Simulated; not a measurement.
Consider the energy of the reaction as written. Reaction: cell B + 2 AlN (wurtzite) → cell A. The sign is products less reactants.

Cell A: a periodic stack of composition Ti6Al6N12, 4.88 g/cm³, strained in plane, with a, b and their angle held at those of AlN (rock salt, Fm-3m); the host is a cell whose start was taken from, or built on, an entry of a structure database, and that this text hasn't matched to a measured one; metallic (partly filled levels) with PBE; spin state with PBE: run without spin, k-point mesh 15×15×2.
```yaml
crystal:
  lattice:
    - [2.87829, 0.00000, 0.00000]
    - [0.00000, 2.87829, 0.00000]
    - [0.00000, 0.00000, 25.34051]
  atoms:
    - { symbol: Al, position: [0.00000, 0.00000, 0.00119] }
    - { symbol: N, position: [0.50000, 0.50000, 0.00137] }
    - { symbol: N, position: [0.00000, 0.00000, 0.08172] }
    - { symbol: Al, position: [0.50000, 0.50000, 0.08173] }
    - { symbol: Al, position: [0.00000, 0.00000, 0.16206] }
    - { symbol: N, position: [0.50000, 0.50000, 0.16206] }
    - { symbol: N, position: [0.00000, 0.00000, 0.24237] }
    - { symbol: Al, position: [0.50000, 0.50000, 0.24238] }
    - { symbol: Al, position: [0.00000, 0.00000, 0.32270] }
    - { symbol: N, position: [0.50000, 0.50000, 0.32271] }
    - { symbol: N, position: [0.00000, 0.00000, 0.40307] }
    - { symbol: Al, position: [0.50000, 0.50000, 0.40325] }
    - { symbol: Ti, position: [0.00000, 0.00000, 0.49121] }
    - { symbol: N, position: [0.50000, 0.50000, 0.48540] }
    - { symbol: N, position: [0.00000, 0.00000, 0.57484] }
    - { symbol: Ti, position: [0.50000, 0.50000, 0.57296] }
    - { symbol: Ti, position: [0.00000, 0.00000, 0.65927] }
    - { symbol: N, position: [0.50000, 0.50000, 0.65934] }
    - { symbol: N, position: [0.00000, 0.00000, 0.74510] }
    - { symbol: Ti, position: [0.50000, 0.50000, 0.74516] }
    - { symbol: Ti, position: [0.00000, 0.00000, 0.83148] }
    - { symbol: N, position: [0.50000, 0.50000, 0.82960] }
    - { symbol: N, position: [0.00000, 0.00000, 0.91904] }
    - { symbol: Ti, position: [0.50000, 0.50000, 0.91322] }
```

Cell B: a periodic stack of composition Ti6Al4N10, 5.04 g/cm³, strained in plane, with a, b and their angle held at those of AlN (rock salt, Fm-3m); the host is a cell whose start was taken from, or built on, an entry of a structure database, and that this text hasn't matched to a measured one; metallic (partly filled levels) with PBE; spin state with PBE: run without spin, k-point mesh 15×15×3.
```xyz
20
Lattice="2.8783 0.0000 0.0000 0.0000 2.8783 0.0000 0.0000 0.0000 21.2694" Properties=species:S:1:pos:R:3 pbc="T T T"
Al     0.0000     0.0000     0.0200
N      1.4391     1.4391     0.0244
N      0.0000     0.0000     2.0605
Al     1.4391     1.4391     2.0608
Al     0.0000     0.0000     4.0966
N      1.4391     1.4391     4.0969
N      0.0000     0.0000     6.1329
Al     1.4391     1.4391     6.1374
Ti     0.0000     0.0000     8.3668
N      1.4391     1.4391     8.2196
N      0.0000     0.0000    10.4856
Ti     1.4391     1.4391    10.4381
Ti     0.0000     0.0000    12.6255
N      1.4391     1.4391    12.6268
N      0.0000     0.0000    14.8000
Ti     1.4391     1.4391    14.8014
Ti     0.0000     0.0000    16.9887
N      1.4391     1.4391    16.9412
N      0.0000     0.0000    19.2072
Ti     1.4391     1.4391    19.0600
```

Reference: AlN (wurtzite, P6₃mc), 4 atoms in the cell, k-point mesh 12×12×8 on the run's own vectors. Conventional cell: a = 3.130 Å, b = 3.130 Å, c = 5.018 Å, α = 90.00°, β = 90.00°, γ = 120.00°.

Computed with an electronic-structure code (plane waves, PAW), the program's default PAW set, cutoff 420 eV, 500 eV for r2SCAN. The structures are at rest with PBE, within the held lattices; other levels are single points on them. Neutral cells; Fermi-Dirac smearing of at most 0.10 eV in the solids, energies taken to zero width. The lattices are those relaxed with PBE or held as stated, so at other levels the solids can be strained, which adds to the spread. Larger cells are relaxed from a start prepared with the learned potential CHGNet till forces fall under 0.03 eV/Å, which some starts already meet. A dispersion term (D3(BJ), or D4 for r2SCAN) was computed beside these levels and is taken off wherever the name lacks it. The PAW files were made for PBE and serve at the other functionals too. Space groups of crystals are read within 0.01 Å. Nuclei at rest; no vibrational terms. The structures are the rest points that the relaxations reached, not proven lowest. No correction for cell size. Cell A has symmetry P4/nmm within 0.02 Å and got no random move, so less symmetric positions, which may lie lower, weren't tried. Cell B has symmetry P4/nmm within 0.02 Å and got no random move, so less symmetric positions, which may lie lower, weren't tried.

Task: What is the computed value (r2SCAN)?

Result: 0.68 eV, for cell B + 2 AlN (wurtzite) → cell A.

Task: How does the value move with the functional?

Result: 
```csv
Functional,value (eV),less r2SCAN
PBE,0.67,-0.01
```

The levels shown span only 0.01 eV, too little to tell them apart.

The program is an electronic-structure code.
